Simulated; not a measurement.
Relaxation of the outer planes of the (211) surface of fcc Cu in its 1x1 cell, outermost plane spacing 0.74 Å in the ideal cut.

Calculation: PBE (plane waves to 420 eV, PAW).

Set-up: 15 atoms, 10.4 Å thick at the start (thin: gaps and levels are the slab's own); mesh 15x6x1; 0.1 eV smearing; dipole correction on; all atoms relaxed; start symmetry kept, larger cells not searched; no spin, no spin-orbit, no U.

```tsv
plane	atoms	bulk spacing to the next (Å)	relaxed spacing (Å)	change (%)	rumpling (Å)
1	Cu	0.741	0.633	-14.5	0.00
2	Cu	0.741	0.670	-9.6	0.00
```
